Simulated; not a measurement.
An input (plane-wave PAW DFT at the PBE-D3(BJ) level (420 eV), no spin-orbit coupling):

Input:
```yaml
crystal:
  lattice:
    - [4.0523062115, 0, 0]
    - [-2.0261531057, 3.5094001231, 0]
    - [0, 0, 5.0963902639]
  atoms:
    - { symbol: Te, position: [0.6666666667, 0.3333333333, 0.7330730796] }
    - { symbol: Te, position: [0.3333333333, 0.6666666667, 0.2669269204] }
    - { symbol: Pt, position: [0, 0, 0] }
basis: { ecutwfc: 420, ecutrho_ratio: 4, xc_grid: 2, fft_grid_basis: typed }
kpoints: { mp_grid: { grid: [13, 13, 9] } }
hamiltonian:
  xc: pbe
  dispersion: d3bj
  pseudopotentials: { kind: paw }
scf: { occupations: { method: fermi_dirac, width: 0.05 } }
relax: { f_tol: 0.01, max_steps: 60, cell: { stress_tol: 0.02, p_target: 0.3 } }
output: { forces: true, stress: true }
checkpoint: { write: state.ck, write_every: 1000 }
```

Question: Which symmetry and how many k-points will the program report, and about how many plane waves at Γ?

Answer: Space group P-3m1 (ITA 164) with 12 operations, k-points 161 of 1521, and 1409 plane waves at Γ.

Load acts through the strain it causes; cell and atoms are relaxed under it. Stability against distortions was not tested. The final runs are not spin-polarised. The cell was made from PtTe2 (space group P-3m1, No. 164; layered) by this change: pressure 0.3 GPa.
